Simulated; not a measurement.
The parent structure is ZrSiO4 (space group I4_1/amd, No. 141; a = 6.6776 Å, c = 6.0239 Å).

All numbers come from PBE (PAW; 420 eV plane waves; spin-orbit coupling left out), earlier PAW set.

One change was made to it. Results:

The c/a ratio grows by 0.009 (0.902 → 0.911); the volume per atom falls by 0.69 Å³ to 10.50 Å³.

### Question
Name the change that was made.
A. pressure 15 GPa
B. pressure 100 GPa
C. pressure 50 GPa
D. pressure 7 GPa

### Answer
A, pressure 15 GPa. For comparison, the volume per atom in the other runs: pressure 50 GPa gives 9.47 Å³; pressure 7 GPa gives 10.84 Å³; pressure 100 GPa gives 8.56 Å³.

Load acts through the strain it causes; cell and atoms are relaxed under it. No phonon test of stability was made. No other phases were tried under pressure.
